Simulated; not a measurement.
Start of a relaxation of In-slab on GaN-ML (a run towards one local minimum of the spacing) (facing In atop Ga, held by symmetry; GaN-ML a predicted or substrate-bound sheet, here free; layers strained to one cell):

```xyz
6
Lattice="3.2070 0.0000 0.0000 -1.6035 2.7774 0.0000 0.0000 0.0000 29.2410" Properties=species:S:1:pos:R:3 pbc="T T T"
Ga     0.0000     1.8516     9.0000
N      1.6035     0.9258     9.0000
In     0.0000     1.8516    12.1000
In     1.6035     0.9258    14.8136
In     0.0000     0.0000    17.5271
In     0.0000     1.8516    20.2406
```

The numbers are results of PBE+D3(BJ) (plane waves to 420 eV, PAW), not measurements. Scalar-relativistic, without spin–orbit coupling. Its k-point mesh 15×15×1, Fermi–Dirac width 0.05 eV. A dipole correction is on.

Held fixed: the whole cell; x and y of atoms 5, 6 are held; free forces relaxed under 0.012 eV/Å.

Q: What does it relax into, and how much energy is released?

A: The energy falls by 0.057 eV, and the end has space group P3m1, which the start had and the run cannot lower; the largest move of an atom within the cell is 0.310 Å (N2).

```xyz
6
Lattice="3.2070 0.0000 0.0000 -1.6035 2.7774 0.0000 0.0000 0.0000 29.2410" Properties=species:S:1:pos:R:3 pbc="T T T"
Ga     0.0000     1.8516     8.7454
N      1.6035     0.9258     8.6905
In     0.0000     1.8516    12.0951
In     1.6035     0.9258    14.9293
In     0.0000     0.0000    17.6887
In     0.0000     1.8516    20.5323
```
